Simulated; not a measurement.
```
CELL_PARAMETERS angstrom
      3.71009     0.00000     0.00000
      0.00000     3.71009     0.00000
      1.85505    -1.85505     2.58279
ATOMIC_POSITIONS crystal
  Sr 0.00000 0.00000 0.00000
  O  0.50000 0.50000 0.00000
```

No spin polarisation.

Method: PBE, no spin-orbit coupling. k-mesh 11×11×11 (Γ-centred); smearing 0.05 eV (Fermi–Dirac).

Task: Predict the gap character and band gap.

Result: The gap character is indirect, Γ → M. The band gap comes out as 3.26 eV.

The cells carry an imposed strain or load. Whether these cells are dynamically stable was not tested. The cell was made from SrO in the rock salt structure (space group Fm-3m, No. 225) by this change: biaxial strain +1.00 %, plane normal [001], relaxed out of plane.
